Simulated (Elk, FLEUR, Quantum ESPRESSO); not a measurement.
## One structure in several programs: HoSi2Pd2 (I4/mmm, 5 atoms in the cell)

Self-consistent single point.

```xyz
5
Lattice="-2.0585 2.0585 4.9648 2.0585 -2.0585 4.9648 2.0585 2.0585 -4.9648" Properties=species:S:1:pos:R:3 pbc="T T T"
Ho     0.0000     0.0000     0.0000
Si     0.0000     0.0000     6.1166
Si     0.0000     0.0000     3.8130
Pd     2.0585     0.0000     2.4824
Pd     0.0000     2.0585     2.4824
```
Moments meant for the start (each program seeds them in its own way; μB, in the order of the atoms Ho Si Si Pd Pd): 4.0 0.0 0.0 0.0 0.0. FLEUR started from 3.0 on Ho.

All programs got the same cell, k-point mesh and kind of occupations (in FLEUR's words: jspins = 2; fermiSmearingEnergy = 0.00183747 Htr; mesh (inpgen div1-3) = 6 6 6); potentials, basis and cutoffs are each program's usual ones.

| code | model | largest force (eV/Å) | size of the net moment (μB/atom) | cutoff |
|---|---|---|---|---|
| FLEUR | PBEsol, all-electron FLAPW (FLEUR), scalar-relativistic valence | 0.292 | 0.72 | Kmax 4 1/bohr |
| Quantum ESPRESSO | PBEsol, SSSP 1.1.2 efficiency (PBE) pseudopotentials | 0.288 | 0.73 | 60 Ry |
| Elk | PBEsol, all-electron FP-LAPW, Elk's shipped species files, APW+lo basis with extra local orbitals | – | 0.72 | rgkmax 7.5 |

A dash marks a value that a program does not give, or that is left out as unsure.

The starting cell comes from a database of computed structures (which also holds hypothetical and non-ambient phases and stackings), without a prior relaxation at this level. On FLEUR's run: Spin-orbit coupling is off. With one magnetic atom in the cell only a parallel order is possible. With U or open f shells several self-consistent states can exist. The f electrons are in the valence without U or exact exchange, which can misplace them near the Fermi level. Spin-orbit terms, which matter for f shells, are left out. Values depend on the basis (sphere radii, cutoffs, local orbitals), which need not be converged.

Question: Why do the programs differ, and what cannot be compared?

Answer: Differences of this kind can come from the potentials, where these differ, and from what each basis and cutoff leave unconverged. The valence holds different numbers of electrons (FLEUR 61, Quantum ESPRESSO 65). The zero of total energies and Fermi levels follows the potentials and each program's conventions, so they are not compared here. FLEUR and Elk treat all electrons, but the usual bases taken here (sphere radii, linearisation, local orbitals, empty states) were not tested for convergence, so the values are no reference for the others. Site moments depend on each program's spheres or projections; the total moment of the cell does not.

Left out of this page: unnamed code (unsound by tests on forces, stress, charge or solver warnings).
